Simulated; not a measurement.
Si on the Ga site + N vacancy (Si_Ga+V_N) in wurtzite GaN (start: the Ga site; N 1.98 Å away, along c; 96-site cell, 2×2×2 shifted sampling). Method: PBE, PAW (plane waves to 420 eV). Total energies of the localised charge states, counted from that of charge +2, and their image corrections (point charge with alignment); the host's valence-band maximum lies at 9.259 eV on the cells' energy zero and its gap is 1.71 eV.

```tsv
charge	moment (μB)	E − E(first) (eV)	correction (eV)
+2	not spin-polarised	0.000	0.407
+1	1.0	11.142	0.044
```

Q: Derive the transition levels above the valence-band maximum and say which of them are thermodynamic.

A: A level is the Fermi energy at which two charges have equal formation energy: ε(q/q′) = [E(q′) + corr(q′) − E(q) − corr(q)] / (q − q′) − E_VBM.
ε(+2/+1) = [(11.142 + 0.044) − (0.000 + 0.407)] / 1 − 9.259 = 1.52 eV
Thermodynamic levels at least 0.1 eV inside the gap: (+2/+1) at 1.52 eV. They hold to tenths of an eV in this cell. Charges with a result: +2, +1, 0, −1. Others weren't obtained, and one of them could lie lower, also by skipping a charge. At charge 0 the carrier sat in host band states, shallow at most. At charge −1 the carrier sat in host band states, shallow at most. The geometries come from one start. Flagged in the runs: a host whose relaxation on this sampling wasn't shown to rest.
